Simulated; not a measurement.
For CsCl-type TlI (high-temperature phase), PBE (PAW) gives:

| Item | Value |
|---|---|
| equilibrium lattice constant a | 4.285 Å |
| enthalpy of formation | -0.631 eV/atom |

### Question
What does r²SCAN-D4 (PAW) give for the same quantities?

### Answer

- lattice constant a: 4.245 Å (decreases by 0.9 %)
- formation enthalpy: -0.745 eV/atom (moves by -0.114 eV/atom)

Changes are worked out from the printed values.

Unless a cell is named, each level is at its own relaxed cell (PBE 39.35, r²SCAN-D4 38.25 Å³/atom). In the r²SCAN-D4 cell an interatomic distance lies near a switch of the D4 dispersion term, which can move the relaxed cell.

Levels without +SOC leave out spin–orbit coupling, which shifts energies and cells of such heavy elements.

The program's density-functional and Hartree–Fock values are scalar-relativistic unless marked +SOC, with PAW data made under PBE.
